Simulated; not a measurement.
The starting structures come from a database of crystals and need not be the phases stable at ambient conditions.

Evanescent states of LaOF (P4/nmm, not sure to be the ambient phase, 6 atoms a cell, 16.0 Å³ an atom) along the normal of (001)

The numbers are results of r2SCAN (plane waves, PAW), not measurements.

The gap is the functional's own. No spin-orbit coupling. Mid-gap values are interpolated on the energy grid.

Energies count from the valence-band top; κ is the least over a 8×8 mesh across the current.

```tsv
E (eV)	κ (1/Å)	where
0.12	0.385	off Γ
0.36	0.446	Γ
0.60	0.465	Γ
0.84	0.482	Γ
1.08	0.495	Γ
1.32	…	Γ
1.56	…	Γ
1.80	…	Γ
2.04	…	Γ
2.28	…	Γ
2.52	…	Γ
2.76	…	Γ
3.00	…	Γ
3.24	…	Γ
3.48	…	Γ
3.72	…	Γ
3.96	0.474	Γ
4.20	0.454	Γ
4.44	0.437	Γ
4.68	0.431	Γ
4.92	0.362	Γ
```

Problem. Fill in the missing entries.

Solution. 
- 1.32, κ (1/Å): 0.507
- 1.56, κ (1/Å): 0.516
- 1.80, κ (1/Å): 0.524
- 2.04, κ (1/Å): 0.530
- 2.28, κ (1/Å): 0.534
- 2.52, κ (1/Å): 0.538
- 2.76, κ (1/Å): 0.536
- 3.00, κ (1/Å): 0.530
- 3.24, κ (1/Å): 0.520
- 3.48, κ (1/Å): 0.508
- 3.72, κ (1/Å): 0.492
